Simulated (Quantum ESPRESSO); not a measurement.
Quantum ESPRESSO 7.5, DFT, PBE, plane waves, PseudoDojo 0.5 standard norm-conserving PBE (local tails restored to the Coulomb form): Al(100) slab of 4 layers, 1x1, atoms displaced, unrelaxed, 4 atoms. Basis and mesh were picked for this test and aren't claimed converged.

```
Quantity                                                Result
----------------------------  --------------------------------
cell                          2.86, 2.86, 30.07 Å; 90, 90, 90°
distance to the nearest atom                    2.75 to 2.78 Å
task                                                       scf
k mesh                                                 10×10×1
ecutwfc                                                  40 Ry
ecutrho                                                 160 Ry
occupations                                           smearing
smearing                                                    mv
degauss                                                0.02 Ry
conv_thr                                              4e-09 Ry
tprnfor                                                   true
tstress                                                  false
k-point pools (-nk)                                          8
diagonalization                                david (default)
k-points computed                                           52
bands                                                       10
electrons                                                   12
G-vectors of the density                                 56865
FFT grid                                             24×24×240
```

One run each.

All on 8 ranks. Base settings, kept where nothing else is said: mixing_mode = plain (default), mixing_beta = 0.7 (default), mixing_ndim = 8 (default). The settings tried:
- mixing_ndim = 2
- mixing_mode = TF, mixing_beta = 0.4
- mixing_mode = TF
- mixing_mode = TF, mixing_beta = 1
- mixing_mode = local-TF, mixing_beta = 0.4
- mixing_beta = 0.1
- mixing_ndim = 16
- mixing_mode = TF, mixing_beta = 0.1
- mixing_mode = local-TF, mixing_beta = 0.1
- mixing_mode = local-TF
- mixing_beta = 1
- mixing_mode = local-TF, mixing_beta = 0.2
- mixing_mode = TF, mixing_beta = 0.2
- mixing_beta = 0.2
- mixing_beta = 0.4
- the base settings
- mixing_ndim = 4

Which settings need the fewest SCF iterations, which the most, and do any fail to converge?

Fewest SCF iterations, with those close behind: the base settings (11); mixing_beta = 0.4 (12); mixing_ndim = 16 (12); mixing_ndim = 4 (13). Most among those that reach the base run's result: mixing_mode = TF, mixing_beta = 0.1 (76). No convergence: mixing_ndim = 2 (not converged after the 100 iterations allowed).

```json
[
 {"setting": "the base settings", "SCF iterations": "11", "end": "converged"},
 {"setting": "mixing_beta = 0.4", "SCF iterations": "12", "end": "converged"},
 {"setting": "mixing_ndim = 16", "SCF iterations": "12", "end": "converged"},
 {"setting": "mixing_ndim = 4", "SCF iterations": "13", "end": "converged"},
 {"setting": "mixing_beta = 0.2", "SCF iterations": "16", "end": "converged"},
 {"setting": "mixing_beta = 1", "SCF iterations": "16", "end": "converged"},
 {"setting": "mixing_mode = local-TF", "SCF iterations": "16", "end": "converged"},
 {"setting": "mixing_beta = 0.1", "SCF iterations": "19", "end": "converged"},
 {"setting": "mixing_mode = local-TF, mixing_beta = 0.4", "SCF iterations": "19", "end": "converged"},
 {"setting": "mixing_mode = TF, mixing_beta = 1", "SCF iterations": "23", "end": "converged"},
 {"setting": "mixing_mode = local-TF, mixing_beta = 0.2", "SCF iterations": "25", "end": "converged"},
 {"setting": "mixing_mode = TF", "SCF iterations": "26", "end": "converged"},
 {"setting": "mixing_mode = TF, mixing_beta = 0.4", "SCF iterations": "36", "end": "converged"},
 {"setting": "mixing_mode = local-TF, mixing_beta = 0.1", "SCF iterations": "38", "end": "converged"},
 {"setting": "mixing_mode = TF, mixing_beta = 0.2", "SCF iterations": "62", "end": "converged"},
 {"setting": "mixing_mode = TF, mixing_beta = 0.1", "SCF iterations": "76", "end": "converged"},
 {"setting": "mixing_ndim = 2", "SCF iterations": "100", "end": "not converged"}
]
```
